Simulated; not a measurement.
# Amorphous IGZO (In6Ga12Zn6O33)

The cell was made by melting and quenching with the CHGNet potential and then relaxed with DFT. O atoms were pushed apart under 1.9 Å during the dynamics, to hinder bonds among them. The hot cell started wider than the set density and was brought back towards it in steps. It is the lowest in DFT energy of 2 quenches. It is a model cell: composition and starting density were chosen by hand, and all elements were melted together. No dispersion term was used.

Methods: PBE, scalar-relativistic without spin-orbit coupling; r2SCAN, scalar-relativistic without spin-orbit coupling. Geometry, pressure, stress and energy are those of the PBE run. Its sampling: a 2×2×2 Γ-centred mesh; Fermi-Dirac width 0.02 eV; no spin polarisation. Other functionals are single points at the zone centre (r2SCAN at 500 eV), free to take moments where seeds were set. At PBE the levels at the filled edge of the gap are localised (band-tail or defect states).

```yaml
number_of_atoms_in_the_cell: 57
Density (volume relaxed, without dispersion): 5.53 g/cm^3
volume_per_atom: 12.90 Å^3
Pressure on a 2×2×2 Γ-centred mesh: 0.13 GPa
Largest force and stress component on that mesh (the relaxation ran on the zone centre alone): 0.10 eV/Å and 0.3 GPa
Energy relative to spinel ZnGa2O4 + bixbyite In2O3 (lowest mix at this level among the phases computed, not always the ambient ones): 0.163 eV/atom
Level gap on a 2×2×2 Γ-centred mesh (PBE): 1.15 eV
Level gap at the zone centre (PBE): 1.12 eV
Level gap at the zone centre (r2SCAN): 1.60 eV
```

Cut-offs for bonds: In-In 3.12 Å, In-Ga 2.90 Å, In-Zn 2.90 Å, In-O 2.50 Å, Ga-Ga 2.68 Å, Ga-Zn 2.68 Å, Ga-O 2.30 Å, Zn-Zn 2.68 Å, Zn-O 2.50 Å, O-O 1.58 Å. Two cations that share two anions don't count as bonded, nor two that share one unless they lie closer than In-In 3.04 Å, In-Ga 2.82 Å, In-Zn 2.82 Å, Ga-Ga 2.61 Å, Ga-Zn 2.61 Å, Zn-Zn 2.61 Å.

```
Property                                                          Result
---------------------------------  -------------------------------------
Mean coordination of In by anions    5.00 (1 with 4, 4 with 5, 1 with 6)
Mean coordination of Ga by anions              4.33 (8 with 4, 4 with 5)
Mean coordination of Zn by anions              4.33 (4 with 4, 2 with 5)
Mean coordination of O             3.27 (1 with 2, 22 with 3, 10 with 4)
Mean Ga-O bond                      1.920 Å (spread 0.068 Å, 52 counted)
Mean In-O bond                      2.163 Å (spread 0.065 Å, 30 counted)
```

Its density started from a set value of 5.78 g/cm³. Cooling (nominally 84 K/ps over its main leg) ran many orders faster than in experiment, which tends to leave more defects and strain. A cell of this size samples the disorder only roughly. Volume and shape were free in the relaxation.
